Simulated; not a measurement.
**Surface energy of the Ta2SnN(0001) slab, the mean of its two faces: levels of theory**

This concerns the surface energy of the Ta2SnN(0001) slab, the mean of its two faces. Reaction: 2 Ta2SnN (P6₃/mmc) → cell A.

A: a slab of Ta2SnN (P6₃/mmc) cut along (0001), 8 atoms, hexagonal cell of 3.27 Å (9.3 Å²), symmetry P3m1, 11.4 Å thick under 16 Å of vacuum, in-plane vectors held at the crystal's; planes from bottom to top: (Sn | Ta | N | Ta) × 2, its two faces unlike (dipole correction applied); all atoms within 0.5 Å of the crystal's sites, so no reconstruction; the host is a structure built by hand that this text hasn't matched to a measured one; spin state with PBE: run without spin.

Method: PAW, neutral cells at 0 K with nuclei at rest, on structures from PBE. The program runs with its default PAW set. Other levels take these structures. The lattices are those relaxed with PBE, so at other levels the solids can be strained, which adds to the spread. A dispersion term (D3(BJ), or D4 for r2SCAN) was computed beside these levels and is taken off wherever the name lacks it. Spin-orbit coupling is left out.

| Method | value (J/m²) |
|---|---|
| PBE | 1.23 |
| PBE+D3(BJ) | (withheld) |
| LDA | 1.67 |
| PBEsol | 1.53 |
| RPBE | (withheld) |
| r2SCAN+D4 | 1.55 |

Fill in the missing entries.


- PBE+D3(BJ), value (J/m²): 1.86
- RPBE, value (J/m²): 1.04

The levels span 0.82 J/m², from RPBE (1.04) to PBE+D3(BJ) (1.86).

Rough cost of one single point on cell A, against PBEsol's on the same shared machine and with each level's own mesh and cutoff: r2SCAN about 2 times.
